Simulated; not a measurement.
The reference is LiNbO$_{3}$ (ilmenite-type polymorph, not the usual ferroelectric R3c phase; space group R-3, No. 148; a = 5.195 Å, c = 14.179 Å (hexagonal axes)).

Method: PBEsol (PAW, scalar-relativistic without spin-orbit coupling).

One change was made to it. Results:

The width of the top valence band remains 0.32 eV; the lattice parameter a shrinks by 0.004 Å (5.195 Å → 5.191 Å); the c/a ratio shrinks by 0.003, from 2.729 to 2.726.

Which of these changes matches the shifts?
(A) pressure 0.3 GPa
(B) pressure 7.5 GPa
(C) pressure −1 GPa

A, pressure 0.3 GPa. For comparison, the lattice parameter a in the other runs: pressure 7.5 GPa gives 5.110 Å; pressure −1 GPa gives 5.209 Å.

The levels and masses belong to the bands next to the band gap. Load acts through the strain it causes; cell and atoms are relaxed under it. Whether these cells are dynamically stable was not tested. No other phases were tried under pressure.
